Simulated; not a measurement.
# SrClF (P4/nmm, No. 129, 6 atoms in the cell; start mp-22957)

The numbers are results of PBEsol (plane waves, PAW), not measurements.

Settings: plane-wave cutoff 500 eV, 10×10×6 k mesh (along the axes of the cell as run), Fermi–Dirac smearing 0.05 eV, scalar-relativistic PAW data made under PBE.

Cell (relaxed at this level):

```
CELL_PARAMETERS angstrom
      4.08533     0.00000     0.00000
      0.00000     4.08533     0.00000
      0.00000     0.00000     6.91287
ATOMIC_POSITIONS crystal
  Sr 0.00000 0.50000 0.79872
  Sr 0.50000 0.00000 0.20128
  Cl 0.50000 0.00000 0.64358
  Cl 0.00000 0.50000 0.35642
  F  0.50000 0.50000 0.00000
  F  0.00000 0.00000 0.00000
```

```
Property                        Value
--------  ---------------------------
band gap  5.72 eV (on the SCF k mesh)
```

Note: the relaxation could not lower the start's symmetry, so the cell can be a saddle point above a distorted one.

Spin–orbit coupling is not included.

A start named mp-… is a Materials Project structure, which need not be a measured phase.
